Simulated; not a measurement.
Start from CdCu$_{2}$GeSe$_{4}$ (space group I-42m, No. 121).

```xyz
8
Lattice="-2.8651 2.8651 5.5121 2.8651 -2.8651 5.5121 2.8651 2.8651 -5.5121" Properties=species:S:1:pos:R:3 pbc="T T T"
Ge     0.0000     0.0000     5.5121
Cu     2.8651     0.0000     2.7560
Cu     0.0000     2.8651     2.7560
Se     1.5310     1.5310     1.5104
Se    -1.3341     1.3341     4.0016
Se     1.3341     1.3341     7.0225
Se     1.3341    -1.3341     4.0016
Cd     0.0000     0.0000     0.0000
```

Cartesian axes are those of the cell as printed.

The values are results of PBEsol, no SOC, not measurements.

One thing is altered: the cell is scaled by 1.0300 in all directions; the atoms relax in the strained cell.

**Question.** Predict the stress tensor and what it implies for the stiffness.

**Answer.** Stress of the strained cell less that of the base (GPa, compression positive):
```
   -4.8     0.0     0.0
    0.0    -4.8     0.0
    0.0     0.0    -4.6
```

Then B = −ΔP/(ΔV/V₀) with ΔV/V₀ = 0.0927 gives secant stiffness values (nonlinear terms included at this strain): B (at held cell shape, above the free-shape value) ≈ 51 GPa.

As a check, the harmonic strain energy −½ V₀ Δσ:ε is 30 meV/atom; the computed energy rise is 34 meV/atom.

The mesh was chosen for an insulator and is coarse for the gapless case. No phonon test of stability was made. All final runs are without spin polarisation.
